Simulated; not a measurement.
Starting structure for a constructed model of the (111)A surface of zinc-blende GaP, Ga-terminated, 2x2 Si adatom at T4 (bottom of the slab: 3 H on 4 bottom sites).

```yaml
crystal:
  lattice:
    - [7.78845, 0.00000, 0.00000]
    - [-3.89423, 6.74500, 0.00000]
    - [0.00000, 0.00000, 29.50000]
  atoms:
    - { symbol: P, position: [0.00000, 0.00000, 0.32409] }
    - { symbol: P, position: [0.50000, 0.00000, 0.32409] }
    - { symbol: P, position: [0.00000, 0.50000, 0.32409] }
    - { symbol: P, position: [0.50000, 0.50000, 0.32409] }
    - { symbol: Ga, position: [0.33333, 0.16667, 0.35103] }
    - { symbol: Ga, position: [0.83333, 0.16667, 0.35103] }
    - { symbol: Ga, position: [0.33333, 0.66667, 0.35103] }
    - { symbol: Ga, position: [0.83333, 0.66667, 0.35103] }
    - { symbol: P, position: [0.33333, 0.16667, 0.43187] }
    - { symbol: P, position: [0.83333, 0.16667, 0.43187] }
    - { symbol: P, position: [0.33333, 0.66667, 0.43187] }
    - { symbol: P, position: [0.83333, 0.66667, 0.43187] }
    - { symbol: Ga, position: [0.16667, 0.33333, 0.45882] }
    - { symbol: Ga, position: [0.66667, 0.33333, 0.45882] }
    - { symbol: Ga, position: [0.16667, 0.83333, 0.45882] }
    - { symbol: Ga, position: [0.66667, 0.83333, 0.45882] }
    - { symbol: P, position: [0.16667, 0.33333, 0.53965] }
    - { symbol: P, position: [0.66667, 0.33333, 0.53965] }
    - { symbol: P, position: [0.16667, 0.83333, 0.53965] }
    - { symbol: P, position: [0.66667, 0.83333, 0.53965] }
    - { symbol: Ga, position: [0.00000, 0.00000, 0.56660] }
    - { symbol: Ga, position: [0.50000, 0.00000, 0.56660] }
    - { symbol: Ga, position: [0.00000, 0.50000, 0.56660] }
    - { symbol: Ga, position: [0.50000, 0.50000, 0.56660] }
    - { symbol: P, position: [0.00000, 0.00000, 0.64744] }
    - { symbol: P, position: [0.50000, 0.00000, 0.64744] }
    - { symbol: P, position: [0.00000, 0.50000, 0.64744] }
    - { symbol: P, position: [0.50000, 0.50000, 0.64744] }
    - { symbol: Ga, position: [0.33333, 0.16667, 0.67438] }
    - { symbol: Ga, position: [0.83333, 0.16667, 0.67438] }
    - { symbol: Ga, position: [0.33333, 0.66667, 0.67438] }
    - { symbol: Ga, position: [0.83333, 0.66667, 0.67438] }
    - { symbol: H, position: [0.00000, 0.00000, 0.27527] }
    - { symbol: H, position: [0.50000, 0.00000, 0.27527] }
    - { symbol: H, position: [0.00000, 0.50000, 0.27527] }
    - { symbol: Si, position: [0.50000, 0.00000, 0.72473] }
```

Calculation: PBE (plane waves to 420 eV, PAW).

Slab: 36 atoms, 13.3 Å thick at the start with caps and adatoms (thin: gaps and levels are the slab's own); k 3x3x1, smearing 0.025 eV, dipole-corrected; 8 atoms held, the rest relaxed; symmetry of the start imposed; spin-polarised, no spin-orbit, no U. Held atoms (counted from 1): 9, 10, 11, 12, 13, 14, 15, 16.

**Question.** Which atoms move most when this structure relaxes, how far, and what energy is gained?

**Answer.** the energy falls by 1.11 eV. The run ends with a moment of 1.0 μB a cell. It is one candidate, not shown to be the stable structure of the face. Moves over a fifth of the largest (Å, atoms counted from 1):

```csv
atom,Δx,Δy,Δz
P26,0.00,0.00,-0.36
Ga22,0.00,0.00,-0.31
P4,0.00,0.00,-0.29
Ga32,0.00,0.00,0.20
Ga5,0.00,0.16,-0.01
Ga7,0.14,-0.08,-0.01
Ga8,-0.14,-0.08,0.00
H33,-0.03,0.02,0.15
H34,0.03,0.01,0.15
H35,0.01,-0.03,0.15
Si36,0.00,0.00,-0.15
P1,0.02,-0.01,0.14
P2,-0.02,-0.01,0.14
P3,0.00,0.02,0.14
P25,0.00,-0.01,0.13
P27,-0.01,0.00,0.13
P28,0.00,0.00,0.12
Ga29,0.09,-0.05,0.01
Ga30,-0.09,-0.05,0.01
Ga31,0.00,0.11,0.01
Ga21,0.00,0.02,0.09
Ga23,0.02,-0.01,0.09
Ga24,-0.02,-0.01,0.08
```

Path of the relaxation:

```tsv
step	E − E_final (eV)
1	1.110
2	0.237
3	0.020
4	0.002
5	0.000
6	0.000
```
